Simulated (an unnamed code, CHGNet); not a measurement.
## SiC (zinc blende, 3C), {100} plane, cut in the gap of 1.09 Å between C and Si layers, slip along 1/2<110> (one of the two unlike <110> directions of this polar plane)

One fault in a tilted periodic cell of 16 layers (17.519 Å high, held); atoms relax along the normal alone, which with the held height raises the peaks somewhat. Slip vector 3.097 Å long. Levels: PBE (unnamed code, plane waves, PAW) and the machine-learned potential CHGNet 0.3.0.

No spin-orbit coupling.

```
fraction of slip  CHGNet γ (mJ/m²)  PBE γ (mJ/m²)
----------------  ----------------  -------------
0.000                            0              0
0.083                          153            365
0.167                          698              ?
0.250                         1830           3080
0.333                         3440           4980
0.417                         4780           6450
0.500                         5350              ?
0.583                         4780           6450
0.667                         3440           4980
0.750                         1830           3080
0.833                          698              ?
0.917                          153            365
```

Task: Fill in the missing entries.

Result: 
- 0.167, PBE γ (mJ/m²): 1430
- 0.500, PBE γ (mJ/m²): 6970
- 0.833, PBE γ (mJ/m²): 1430

At the PBE peak CHGNet gives 77 % of the PBE energy.
